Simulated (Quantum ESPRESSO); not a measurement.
## Quantum ESPRESSO run on CoBiO3 (P4mm, 5 atoms in the cell): self-consistent single point

Computed with PBEsol, SSSP 1.1.2 efficiency (PBE) pseudopotentials (plane waves; Quantum ESPRESSO).

Input:

```fortran
&control
    calculation = 'scf'
    outdir = './tmp'
    pseudo_dir = './'
    tprnfor = .true.
    tstress = .true.
/
&system
    ibrav = 0
    celldm(1) = 7.0219841736
    nat = 5
    ntyp = 3
    ecutwfc = 55
    ecutrho = 440
    occupations = 'smearing'
    smearing = 'fd'
    degauss = 0.0073499
    input_dft = 'pbesol'
/
&electrons
    conv_thr = 1.0d-10
/
ATOMIC_SPECIES
Co    58.9332  Co_pbe_v1.2.uspp.F.UPF
Bi   208.9804  Bi_pbe_v1.uspp.F.UPF
O     15.9990  O.pbe-n-kjpaw_psl.0.1.UPF
ATOMIC_POSITIONS crystal
Co    0.5000000000    0.5000000000    0.6228100000
Bi    0.0000000000    0.0000000000    0.0509600000
O     0.5000000000    0.0000000000    0.6960800000
O     0.0000000000    0.5000000000    0.6960800000
O     0.5000000000    0.5000000000    0.1625700000
K_POINTS automatic
9 9 9  0 0 0
CELL_PARAMETERS alat
   1.0000000000     0.0000000000     0.0000000000
   0.0000000000     1.0000000000     0.0000000000
   0.0000000000     0.0000000000     1.0795796628
```

Output, abridged:

```
     file O.pbe-n-kjpaw_psl.0.1.UPF: wavefunction(s)  2P renormalized

     Message from routine setup:
     using ibrav=0 with symmetry is DISCOURAGED, use correct ibrav instead
     G-vector sticks info
     --------------------
     sticks:   dense  smooth     PW     G-vecs:    dense   smooth      PW
     Sum        1741     869    253                58335    20663    3311

     bravais-lattice index     =            0
     lattice parameter (alat)  =       7.0220  a.u.
     unit-cell volume          =     373.7956 (a.u.)^3
     number of atoms/cell      =            5
     number of atomic types    =            3
     number of electrons       =        50.00
     number of Kohn-Sham states=           30
     kinetic-energy cutoff     =      55.0000  Ry
     charge density cutoff     =     440.0000  Ry
     scf convergence threshold =      1.0E-10
     mixing beta               =       0.7000
     number of iterations used =            8  plain     mixing
     Exchange-correlation= PBESOL
                           (   1   4  10   8   0   0   0)

     crystal axes: (cart. coord. in units of alat)
               a(1) = (   1.000000   0.000000   0.000000 )
               a(2) = (   0.000000   1.000000   0.000000 )
               a(3) = (   0.000000   0.000000   1.079580 )

     reciprocal axes: (cart. coord. in units 2 pi/alat)
               b(1) = (  1.000000  0.000000  0.000000 )
               b(2) = (  0.000000  1.000000  0.000000 )
               b(3) = (  0.000000  0.000000  0.926286 )

     ./Co_pbe_v1.2.uspp.F.UPF
     Pseudo is Ultrasoft + core correction, Zval = 17.0
     Using radial grid of  863 points,  6 beta functions with:
     Q(r) pseudized with  8 coefficients,  rinner =    1.200   1.200   1.200
                                                       1.200   1.200

     ./Bi_pbe_v1.uspp.F.UPF
     Pseudo is Ultrasoft + core correction, Zval = 15.0
     Using radial grid of  899 points,  6 beta functions with:
     Q(r) pseudized with  6 coefficients,  rinner =    1.000   1.000   1.000
                                                       1.000   1.000

     ./O.pbe-n-kjpaw_psl.0.1.UPF
     Pseudo is Projector augmented-wave + core cor, Zval =  6.0
     Shape of augmentation charge: BESSEL
     Using radial grid of 1095 points,  4 beta functions with:
     Q(r) pseudized with 0 coefficients

     atomic species   valence    mass     pseudopotential
     Co               17.00    58.93320     Co( 1.00)
     Bi               15.00   208.98040     Bi( 1.00)
     O                 6.00    15.99900     O ( 1.00)

      8 Sym. Ops. (no inversion) found

   Cartesian axes

     site n.     atom                  positions (alat units)
         1        Co     tau(   1) = (   0.5000000   0.5000000   0.6723730  )
         2        Bi     tau(   2) = (   0.0000000   0.0000000   0.0550154  )
         3        O      tau(   3) = (   0.5000000   0.0000000   0.7514738  )
         4        O      tau(   4) = (   0.0000000   0.5000000   0.7514738  )
         5        O      tau(   5) = (   0.5000000   0.5000000   0.1755073  )

     number of k points=    75  Fermi-Dirac smearing, width (Ry)=  0.0073
                       cart. coord. in units 2pi/alat
        k(    1) = (   0.0000000   0.0000000   0.0000000), wk =   0.0027435
        k(    2) = (   0.0000000   0.0000000   0.1029207), wk =   0.0054870
        k(    3) = (   0.0000000   0.0000000   0.2058414), wk =   0.0054870
   [... 72 lines left out ...]

     Dense  grid:    58335 G-vectors     FFT dimensions: (  48,  48,  54)

     Smooth grid:    20663 G-vectors     FFT dimensions: (  36,  36,  36)

     Initial potential from superposition of free atoms

     starting charge      47.9999, renormalised to      50.0000

     negative rho (up, down):  4.202E-02 0.000E+00

     Self-consistent Calculation

     iteration #  1     ecut=    55.00 Ry     beta= 0.70
     Davidson diagonalization with overlap
     ethr =  1.00E-02,  avg # of iterations =  2.9

     negative rho (up, down):  4.527E-02 0.000E+00

     total energy              =    -584.46823454 Ry
     estimated scf accuracy    <      27.83474107 Ry

     iteration #  2     ecut=    55.00 Ry     beta= 0.70
     Davidson diagonalization with overlap
     ethr =  1.00E-02,  avg # of iterations =  3.0

     negative rho (up, down):  4.317E-02 0.000E+00

     total energy              =    -602.26124510 Ry
     estimated scf accuracy    <     107.84388750 Ry

     iteration #  3     ecut=    55.00 Ry     beta= 0.70
     Davidson diagonalization with overlap
     ethr =  1.00E-02,  avg # of iterations =  4.4

     negative rho (up, down):  4.266E-02 0.000E+00

     total energy              =    -608.49035419 Ry
     estimated scf accuracy    <      21.67875986 Ry

   [... 19 blocks of this kind left out ...]

     iteration # 23     ecut=    55.00 Ry     beta= 0.70
     Davidson diagonalization with overlap
     ethr =  2.73E-11,  avg # of iterations =  2.0

     negative rho (up, down):  3.947E-02 0.000E+00

     total energy              =    -606.46395587 Ry
     estimated scf accuracy    <          1.5E-10 Ry

     iteration # 24     ecut=    55.00 Ry     beta= 0.70
     Davidson diagonalization with overlap
     ethr =  2.92E-13,  avg # of iterations =  4.8

     negative rho (up, down):  3.947E-02 0.000E+00

     End of self-consistent calculation

          k = 0.0000 0.0000 0.0000 (  2597 PWs)   bands (ev):

   -81.9059 -45.2329 -45.2078 -45.2078  -9.7245  -9.6210  -9.5590  -9.5590
    -9.5101  -7.1031  -4.5706  -4.1744   3.9988   6.8129   6.8129   7.5622
     9.9894  10.2051  10.2051  10.5391  10.5391  10.6320  11.7347  12.6421
    12.6421  13.4032  13.4432  17.3158  19.5764  19.5764

          k = 0.0000 0.0000 0.1029 (  2574 PWs)   bands (ev):

   -81.9059 -45.2329 -45.2078 -45.2078  -9.7225  -9.6167  -9.5607  -9.5607
    -9.5100  -7.0606  -4.5733  -4.2062   3.8607   6.8497   6.8497   7.7264
     9.9644  10.1351  10.1351  10.4352  10.5290  10.5290  11.7347  12.7202
    12.7202  13.4395  13.6760  16.9257  19.4462  19.4462

   [... 73 blocks of this kind left out ...]

     the Fermi energy is    13.4548 ev

!    total energy              =    -606.46395587 Ry
     estimated scf accuracy    <          1.9E-11 Ry
     smearing contrib. (-TS)   =      -0.00589816 Ry
     internal energy E=F+TS    =    -606.45805771 Ry

     The total energy is F=E-TS. E is the sum of the following terms:
     one-electron contribution =    -258.81302975 Ry
     hartree contribution      =     164.79354809 Ry
     xc contribution           =    -118.47822545 Ry
     ewald contribution        =    -366.55738062 Ry
     one-center paw contrib.   =     -27.40296998 Ry

     convergence has been achieved in  24 iterations

     negative rho (up, down):  3.947E-02 0.000E+00

     Forces acting on atoms (cartesian axes, Ry/au):

     atom    1 type  1   force =     0.00000000    0.00000000   -0.00947960
     atom    2 type  2   force =     0.00000000    0.00000000    0.00706733
     atom    3 type  3   force =     0.00000000    0.00000000    0.00216383
     atom    4 type  3   force =     0.00000000    0.00000000    0.00216383
     atom    5 type  3   force =     0.00000000    0.00000000   -0.00191539

     Total force =     0.012363     Total SCF correction =     0.000009

     negative rho (up, down):  3.947E-02 0.000E+00
          total   stress  (Ry/bohr**3)                   (kbar)     P=       -3.77
  -0.00006642   0.00000000   0.00000000           -9.77        0.00        0.00
   0.00000000  -0.00006642   0.00000000            0.00       -9.77        0.00
   0.00000000   0.00000000   0.00005601            0.00        0.00        8.24

   JOB DONE.
```

The run converged in 24 iterations.

The starting cell comes from a database of computed structures (which also holds hypothetical and non-ambient phases and stackings), without a prior relaxation at this level. Its lattice was rescaled by a random factor within 2.5 % of one. Spin polarisation is off, so a magnetic state, if there is one, cannot be reached.

Cost on one core of a shared machine: roughly 90 s.
